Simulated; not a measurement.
Generalised stacking-fault line: CdSe (wurtzite), pyramidal I {10-11} plane, cut in the gap of 0.70 Å between Cd and Se layers, slip along 1/3<11-20>

The numbers are results of PBE (plane waves to 420 eV, PAW), not measurements.

One fault in a tilted periodic cell of 20 layers (16.765 Å high, held); atoms relax along the normal alone, which with the held height raises the peaks somewhat. Slip vector 4.383 Å long. k-points: Γ-centred 6×3×2 mesh; occupations: Fermi-Dirac, 0.050 eV; spin polarisation not allowed. Spin-orbit coupling is left out.

```
fraction of slip  γ (mJ/m²)
----------------  ---------
0.000                     0
0.083                   141
0.167                   454
0.250                   780
0.333                  1070
0.417                  1290
0.500                  1375
0.583                  1290
0.667                  1070
0.750                   780
0.833                   454
0.917                   141
```

The highest fault energy on the line is 1370 mJ/m² at 0.50 of the slip and the inner minima (faults that can rest on this line) comes out as none on the points computed. The steepest rise (ideal shear stress of rigid slip, from neighbouring points) is 8.9 GPa. The pressure of the held cell at the peak is 0.82 GPa.
